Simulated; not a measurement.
## (CaO)7/(CdO)13 rock salt (110) superlattice on CdO

A (110) superlattice of 7 layers of CaO and 13 of CdO (both in the rock salt type), in-plane lattice that of CdO; the cell holds Ca7O20Cd13.

Computed with PBE (plane waves to 420 eV, PAW). Scalar-relativistic, without spin–orbit coupling; PBE gaps are too small against experiment. Its k-point mesh 9×7×1, Fermi–Dirac width 0.01 eV.

| Item | Value |
|---|---|
| period | 33.90 Å |
| in-plane lattice vector | 3.371 Å |
| strain of bulk CaO held on this lattice, in plane and along the normal | -1.32 %, then +0.74 % |
| PBE gap of the superlattice over the mesh and listed points off it | under 0.05 eV |

```yaml
crystal:
  lattice:
    - [3.37113, 0.00000, 0.00000]
    - [0.00000, 4.76818, 0.00000]
    - [0.00000, 0.00000, 33.90227]
  atoms:
    - { symbol: Ca, position: [0.00000, 0.00000, 0.99919] }
    - { symbol: O, position: [0.00000, 0.50000, 0.00127] }
    - { symbol: Ca, position: [0.50000, 0.50000, 0.05073] }
    - { symbol: O, position: [0.50000, 0.00000, 0.05048] }
    - { symbol: Ca, position: [0.00000, 0.00000, 0.10123] }
    - { symbol: O, position: [0.00000, 0.50000, 0.10136] }
    - { symbol: Ca, position: [0.50000, 0.50000, 0.15207] }
    - { symbol: O, position: [0.50000, 0.00000, 0.15207] }
    - { symbol: Ca, position: [0.00000, 0.00000, 0.20291] }
    - { symbol: O, position: [0.00000, 0.50000, 0.20277] }
    - { symbol: Ca, position: [0.50000, 0.50000, 0.25340] }
    - { symbol: O, position: [0.50000, 0.00000, 0.25365] }
    - { symbol: Ca, position: [0.00000, 0.00000, 0.30494] }
    - { symbol: O, position: [0.00000, 0.50000, 0.30286] }
    - { symbol: Cd, position: [0.50000, 0.50000, 0.35364] }
    - { symbol: O, position: [0.50000, 0.00000, 0.35390] }
    - { symbol: Cd, position: [0.00000, 0.00000, 0.40362] }
    - { symbol: O, position: [0.00000, 0.50000, 0.40321] }
    - { symbol: Cd, position: [0.50000, 0.50000, 0.45314] }
    - { symbol: O, position: [0.50000, 0.00000, 0.45329] }
    - { symbol: Cd, position: [0.00000, 0.00000, 0.50297] }
    - { symbol: O, position: [0.00000, 0.50000, 0.50285] }
    - { symbol: Cd, position: [0.50000, 0.50000, 0.55261] }
    - { symbol: O, position: [0.50000, 0.00000, 0.55267] }
    - { symbol: Cd, position: [0.00000, 0.00000, 0.60236] }
    - { symbol: O, position: [0.00000, 0.50000, 0.60234] }
    - { symbol: Cd, position: [0.50000, 0.50000, 0.65207] }
    - { symbol: O, position: [0.50000, 0.00000, 0.65207] }
    - { symbol: Cd, position: [0.00000, 0.00000, 0.70177] }
    - { symbol: O, position: [0.00000, 0.50000, 0.70179] }
    - { symbol: Cd, position: [0.50000, 0.50000, 0.75152] }
    - { symbol: O, position: [0.50000, 0.00000, 0.75146] }
    - { symbol: Cd, position: [0.00000, 0.00000, 0.80116] }
    - { symbol: O, position: [0.00000, 0.50000, 0.80128] }
    - { symbol: Cd, position: [0.50000, 0.50000, 0.85099] }
    - { symbol: O, position: [0.50000, 0.00000, 0.85084] }
    - { symbol: Cd, position: [0.00000, 0.00000, 0.90051] }
    - { symbol: O, position: [0.00000, 0.50000, 0.90092] }
    - { symbol: Cd, position: [0.50000, 0.50000, 0.95049] }
    - { symbol: O, position: [0.50000, 0.00000, 0.95023] }
```
